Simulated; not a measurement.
Relaxation of the outer planes of the (100) surface of fcc Al in its 1x1 cell, outermost plane spacing 2.02 Å in the ideal cut.

All values below come from PBE (plane waves to 420 eV, PAW).

Model: 8-atom slab, 14.1 Å thick at the start, 13x13x1 mesh, Fermi-Dirac 0.1 eV, dipole correction, all atoms relaxed; symmetry of the start imposed; no spin, no spin-orbit, no U. The spacings deeper in the slab also end off the bulk value, so the changes are those of this thin slab, not converged values for the surface of a thick crystal.

```tsv
plane	atoms	bulk spacing to the next (Å)	relaxed spacing (Å)	change (%)	rumpling (Å)
1	Al	2.021	[?]	[?]	0.00
2	Al	2.021	2.004	-0.8	0.00
```

Task: Some entries are withheld; supply them.

Result: 
- 1, relaxed spacing (Å): 2.042
- 1, change (%): 1.0
